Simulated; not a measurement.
Starting structure for the (311) surface of diamond in its 1x1 cell, relaxed from an ideal cut (the real face may reconstruct), outermost plane spacing 0.81 Å in the ideal cut.

```
CELL_PARAMETERS angstrom
      2.52547     0.00000     0.00000
     -1.26273     4.18801     0.00000
      0.00000     0.00000    28.00000
ATOMIC_POSITIONS crystal
  C  0.18182 0.36364 0.29328
  C  0.72727 0.45455 0.32213
  C  0.90909 0.81818 0.33174
  C  0.45455 0.90909 0.36058
  C  0.63636 0.27273 0.37020
  C  0.18182 0.36364 0.39904
  C  0.36364 0.72727 0.40866
  C  0.90909 0.81818 0.43750
  C  0.09091 0.18182 0.44712
  C  0.63636 0.27273 0.47596
  C  0.81818 0.63636 0.48558
  C  0.36364 0.72727 0.51442
  C  0.54545 0.09091 0.52404
  C  0.09091 0.18182 0.55288
  C  0.27273 0.54545 0.56250
  C  0.81818 0.63636 0.59134
  C  0.00000 0.00000 0.60096
  C  0.54545 0.09091 0.62980
  C  0.72727 0.45455 0.63942
  C  0.27273 0.54545 0.66826
  C  0.45455 0.90909 0.67787
  C  0.00000 0.00000 0.70672
```

The numbers are results of PBE (plane waves to 420 eV, PAW), not measurements.

Set-up: 22 atoms, 11.6 Å thick at the start; mesh 10x6x1; 0.025 eV smearing; dipole correction on; all atoms relaxed; held to the part of the start's symmetry that mesh and held atoms allow; no spin (no spin-polarised run to compare, though such a face may carry moments), no spin-orbit, no U.

Problem. Which atoms move most when this structure relaxes, how far, and what energy is gained?

Solution. the energy falls by 2.11 eV. Moves over a fifth of the largest (Å, atoms counted from 1):

```tsv
atom	Δx	Δy	Δz
C1	0.00	-0.45	0.26
C22	0.00	0.45	-0.26
C2	0.00	-0.14	-0.13
C21	0.00	0.14	0.13
C3	0.00	0.16	-0.05
C20	0.00	-0.16	0.05
```

Path of the relaxation:

| step | E − E_final (eV) | largest force component (eV/Å) |
|---|---|---|
| 1 | 2.112 | 3.880 |
| 2 | 0.791 | 2.774 |
| 4 | 0.106 | 0.789 |
| 5 | 0.049 | 0.299 |
| 6 | 0.019 | 0.236 |
| 7 | 0.004 | 0.129 |
| 9 | 0.000 | 0.016 |
| 10 | 0.000 | 0.015 |
